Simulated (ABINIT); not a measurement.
A short convergence ladder for Zn (P6_3/mmc, 2 atoms in the cell)

```yaml
crystal:
  lattice:
    - [1.33665, -2.31515, 0.00000]
    - [1.33665, 2.31515, 0.00000]
    - [0.00000, 0.00000, 4.97475]
  atoms:
    - { symbol: Zn, position: [0.33333, 0.66667, 0.25000] }
    - { symbol: Zn, position: [0.66667, 0.33333, 0.75000] }
```

Base method: PBE, PAW (JTH v2.0 PBE PAW) (plane waves; ABINIT 10.0.3).

Base settings: pseudos = [Zn.GGA_PBE-JTH.xml]; ecut = 30 Ha; pawecutdg = 60 Ha; pawxcdev = 0; ixc = 11; occopt = 7; tsmear = 0.00367493 Ha; ngkpt = 7 7 3; nshiftk = 1; shiftk = 0 0 0.

Core times come from one kind of shared machine, to one figure; runs under 30 s give none.

**The force threshold of a relaxation**

On Zn (P-3m1, 2 atoms in the cell): one atom moved by 0.15 angstrom.

In this ladder: kptopt = 2; toldfe = default; tolvrs = 1e-11; ionmov = 2; ntime = 40.

The mesh stays at the base's, so the ladder's end is converged at best in this setting alone.

Only quantities that move along the ladder and can be compared are tabulated.

```tsv
tolmxf	free energy less the last step's (meV/atom)	largest force left (eV/Å)	relaxation steps	core time / last (rough)
0.00389 Ha/bohr	0.17	0.0348	3	0.8
0.00194 Ha/bohr	0.17	0.0348	3	0.6
0.000972 Ha/bohr	0.17	0.0348	3	0.7
0.000583 Ha/bohr	0.00	0.0013	4	0.8
0.000389 Ha/bohr	0.00	0.0013	4	0.8
0.000194 Ha/bohr	0.00	0.0013	4	0.8
9.72e-05 Ha/bohr	0.00	0.0013	4	0.8
3.89e-05 Ha/bohr	0.00	0.0013	4	0.8
1.94e-05 Ha/bohr	0.00	0.0002	5	1
```

Coarsest tolmxf that holds the largest force left within 0.02 eV/Å of the last step, with all finer ones: 0.000583 Ha/bohr; the step before is off by 0.035 eV/Å.

Coarsest tolmxf that holds the free energy within 0.1 meV/atom of the last step, with all finer ones: 0.000583 Ha/bohr; the step before is off by 0.17 meV/atom.

On the base run: the starting cell has typed, rounded lattice constants, without a prior relaxation at this level. Its lattice was rescaled by up to half a per cent. Without a gap this mesh is coarse (it stands for a supercell whose shortest vector is 15 Å).
